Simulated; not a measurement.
# RuSi (Pm-3m, No. 221, 2 atoms in the cell; start mp-381; a measured phase of this formula has another space group)

Level of theory: r²SCAN-D4 (PAW).

Settings: plane-wave cutoff 500 eV, 14×14×14 k mesh, Fermi–Dirac smearing 0.05 eV, no spin polarisation, scalar-relativistic PAW data made under PBE.

Cell (relaxed at this level):

```cif
data_RuSi
_chemical_formula_sum 'Si1 Ru1'
_space_group_name_H-M_alt 'Pm-3m'
_space_group_IT_number 221
_space_group_name_Hall '-P 4 2 3'
_cell_length_a 2.90585
_cell_length_b 2.90585
_cell_length_c 2.90585
_cell_angle_alpha 90.000
_cell_angle_beta 90.000
_cell_angle_gamma 90.000
loop_
_atom_site_label
_atom_site_type_symbol
_atom_site_symmetry_multiplicity
_atom_site_Wyckoff_symbol
_atom_site_fract_x
_atom_site_fract_y
_atom_site_fract_z
_atom_site_occupancy
Si1 Si 1 b 0.50000 0.50000 0.50000 1
Ru1 Ru 1 a 0.00000 0.00000 0.00000 1
```

```yaml
band_gap: none
```

Note: the relaxation could not lower the start's symmetry, so the cell can be a saddle point above a distorted one.

Spin–orbit coupling is not included.

Computing time: very roughly 19 core-seconds.

A start named mp-… is a Materials Project structure, which need not be a measured phase.
